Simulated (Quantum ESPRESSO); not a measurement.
Troubleshooting Quantum ESPRESSO: a failed run on a sheet of SnO (4 atoms in the cell). The aim is a self-consistent single point with DFT, PBE, plane waves, GBRV 1.5 ultrasoft (PBE) pseudopotentials.

Cell that was meant: a = 3.7581 Å, b = 3.7581 Å, c = 16.2254 Å, α = 90.00°, β = 90.00°, γ = 90.00°.

Part of the input:

```fortran
O     0.500000000    0.500000000    0.500000000
K_POINTS automatic
9 9 1  0 0 0
CELL_PARAMETERS bohr
   1.000000000     0.000000000     0.000000000
   0.000000000     1.000000000     0.000000000
   0.000000000     0.000000000     4.317471021
```

The program printed (abridged):

```
 %%%%%%%%%%%%%%%%%%%%%%%%%%%%%%%%%%%%%%%%%%%%%%%%%%%%%%%%%%%%%%%%%%%%%%%%%%%%%%
     Error in routine cell_base_init (1):
     lattice parameter specified twice
 %%%%%%%%%%%%%%%%%%%%%%%%%%%%%%%%%%%%%%%%%%%%%%%%%%%%%%%%%%%%%%%%%%%%%%%%%%%%%%

     stopping ...
```

Read the log: what does the program object to, and what is the fix?

The fault is the cell or its scale given twice. The &system block, not shown above, sets celldm(1) = 7.101721167 (in bohr), and CELL_PARAMETERS in bohr sets the scale again. The vectors are written in units of celldm(1), so the fix is to keep celldm(1) and label them alat. Deleting celldm(1) instead would silence the error but leave a cell only 1 bohr wide. The program stopped before any SCF iteration.

An input that runs soundly differs in these lines (not the only fix; some lines may just follow from the change or write a value another way):
```diff
-CELL_PARAMETERS bohr
+CELL_PARAMETERS alat
```

With that input, the run converged in 14 iterations: free energy E − TS -5212.7484 eV; top of the valence band (on the code's own zero) -1.06 eV; gap on the k-point mesh 2.91 eV; pressure averaged over the cell with its vacuum 2.95 GPa; largest force (vector length) 1.885 eV/Å (DFT, PBE, plane waves, GBRV 1.5 ultrasoft (PBE) pseudopotentials).

On the sound input: the starting cell was generated: these elements placed on a structure prototype, without a prior relaxation; it need not be a known phase or ordering of this composition. Its lattice was rescaled in the plane by a random factor within 2.5 % of one. Forces in this geometry exceed 1 eV/Å.
